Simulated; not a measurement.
Functionals compared on O on the 1x1 (100) surface of rock-salt MgO (cut with top plane Mg + O), one in a 2x2 cell, started at the site 'top Mg', in the program (plane waves, PAW). The structure was relaxed with PBE; the other rows are single points on it, each with its references at the same level. Cutoff 420 eV (500 eV for r2SCAN). The points keep PBE's geometry, so the relaxation of a polaron and the settling of charge on one site are left out.

Model: 33-atom slab, 6.4 Å thick at the start under the adsorbate (thin: gaps and levels are the slab's own), 3x3x1 mesh, Fermi-Dirac 0.01 eV, dipole correction, 16 atoms held, the rest relaxed; symmetry of the start imposed; spin-polarised, ending with about 2.0 μB a cell; orders that need a larger cell were not tried, no spin-orbit, no U, no dispersion correction. These notes are the PBE run's. RPBE: The program's check for a lower electronic state was not made. r2SCAN: The program's check for a lower electronic state was not made. Adsorption energies are against ½ O2(g). A negative adsorption energy means that the adsorbate is more stable on the surface than in its reference.

```
functional  adsorption energy (eV)  magnetic moment of the cell (μB)
----------  ----------------------  --------------------------------
PBE                           2.23                              2.00
RPBE                          2.19                              2.00
r2SCAN                        2.13                              2.00
```

The program is an electronic-structure code.
